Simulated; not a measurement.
**Li2Se: tensor shear ε_xy = +2.00 %**

Take Li$_{2}$Se in the anti-fluorite structure (space group Fm-3m, No. 225; a = 6.0063 Å) as the base. Axes: x, y, z lie along the cube axes.

Now apply this change: a pure shear with ε_xy = ε_yx = 0.0200; the atoms relax in the strained cell.

All numbers come from an electronic-structure code, PBE, PAW, cutoff 420 eV, scalar-relativistic without spin-orbit coupling. Γ-centred 10×10×10 mesh, Fermi–Dirac width 0.05 eV.

The volume per atom stays essentially unchanged (18.06 Å³ against 18.05 Å³) and the space group becomes Immm (No. 71) (base: Fm-3m (No. 225)). The shortest interatomic distance falls by 0.026 Å (2.601 Å → 2.575 Å) and the energy grows by 2.5 meV/atom. The band gap shrinks by 0.09 eV, from 2.98 eV to 2.89 eV and the gap character is indirect, Γ → X. The smallest direct gap shrinks by 0.103 eV, from 3.38 eV to 3.27 eV and the valence-band top at Γ (three highest levels, from the VBM) changes from 0.00, 0.00, 0.00 eV to 0.00, -0.09, -0.15 eV. The stress (xx, yy, zz, yz, xz, xy; compression positive) amounts to (0.04, 0.04, 0.04, 0.00, 0.00, -1.11) GPa.

Cost of the whole job for the changed cell (relaxation, final SCF and bands): about 30 core-seconds (a rough figure).

Whether these cells are dynamically stable was not tested. k-point labels follow each cell's own Brillouin zone.
